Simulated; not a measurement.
The parent structure is CoSi₂ (space group Fm-3m, No. 225; a = 5.3603 Å; non-magnetic). Axes: x, y, z lie along the cube axes.

(Cell as relaxed with PBE.)

Levels (PAW, earlier PAW set): PBE (420 eV, spin-orbit coupling left out); r2SCAN (500 eV, scalar-relativistic without spin-orbit coupling).

Each level relaxes its own structure.

```csv
base,PBE,r2SCAN
volume per atom,12.84 Å³,12.51 Å³
lattice parameter a,5.360 Å,5.315 Å
band gap,zero,zero
```

It is then changed as follows: a free-standing slab of 2 layers (6 atoms, 3 a layer) is cut normal to [111], with 15 Å of vacuum and the in-plane cell held at bulk.

| quantity | PBE | r2SCAN |
|---|---|---|
| excess energy per area of both faces (slab less bulk energy over the cell's area: twice a surface energy) (uncertain by up to 0.08 J/m²) | 2.8 J/m² | 3.2 J/m² |
| shortest interatomic distance | 2.289 Å | 2.267 Å |
| band gap | zero | zero |

PBE's excess energy per area of both faces lies 0.4 J/m² below r2SCAN's; PBE's shortest interatomic distance lies 0.022 Å above r2SCAN's (1.0 %); the two agree on the band gap. Neither level is exact; r2SCAN is the comparison here, not a measurement.

The excess energy carries the mismatch between the slab's and the bulk's meshes. Whether these cells are dynamically stable was not tested. Seeded moments were not kept for the base. The final runs are not spin-polarised. An odd electron count without spin: CoSi2.
